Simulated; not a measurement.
## A computed series for Ca: response to strain

The reference is Ca in the fcc (Cu type) structure (space group Fm-3m, No. 225; relaxed with 0.1 eV smearing).

```
CELL_PARAMETERS angstrom
      0.00000     2.72790     2.72790
      2.72790     0.00000     2.72790
      2.72790     2.72790     0.00000
ATOMIC_POSITIONS crystal
  Ca 0.00000 0.00000 0.00000
```

Cartesian axes are those of the cell as printed.

Strains are applied to the cell and any free atomic positions relax; under biaxial strain the out-of-plane vector relaxes too.

All numbers come from an electronic-structure code, PBEsol, PAW, cutoff 420 eV, scalar-relativistic without spin-orbit coupling.

Notes on the quantities. energy relative to the base: free energy F; pressure: mean of the normal stresses, compression positive; ratio −ε⊥/ε∥: at the smallest strains its second decimal is uncertain, since the reference keeps a small residual stress, so the drop from −0.83 % to +0.83 % is numerical.

| variant | ratio −ε⊥/ε∥ | energy relative to the base | pressure |
|---|---|---|---|
| base | – | 0 meV/atom | 0.0 GPa |
| biaxial strain −2.50 %, plane normal [111], relaxed out of plane | 0.34 | +7.6 meV/atom | 0.8 GPa |
| biaxial strain −2.08 %, plane normal [111], relaxed out of plane | 0.35 | +5.2 meV/atom | 0.7 GPa |
| biaxial strain −1.67 %, plane normal [111], relaxed out of plane | 0.36 | +3.3 meV/atom | ___ |
| biaxial strain −0.83 %, plane normal [111], relaxed out of plane | 0.38 | +0.8 meV/atom | 0.3 GPa |
| biaxial strain +0.42 %, plane normal [111], relaxed out of plane | – | +0.2 meV/atom | -0.1 GPa |
| biaxial strain +0.83 %, plane normal [111], relaxed out of plane | 0.36 | +0.7 meV/atom | -0.2 GPa |
| biaxial strain +1.67 %, plane normal [111], relaxed out of plane | 0.38 | +3.0 meV/atom | -0.5 GPa |
| biaxial strain +2.08 %, plane normal [111], relaxed out of plane | 0.38 | +4.6 meV/atom | -0.6 GPa |
| biaxial strain +2.50 %, plane normal [111], relaxed out of plane | 0.39 | ___ | -0.7 GPa |

### Question
Fill in the withheld entries from the trend.

### Answer

- biaxial strain −1.67 %, plane normal [111], relaxed out of plane, pressure: 0.5 GPa
- biaxial strain +2.50 %, plane normal [111], relaxed out of plane, energy relative to the base: +6.5 meV/atom

Whether these cells are dynamically stable was not tested.
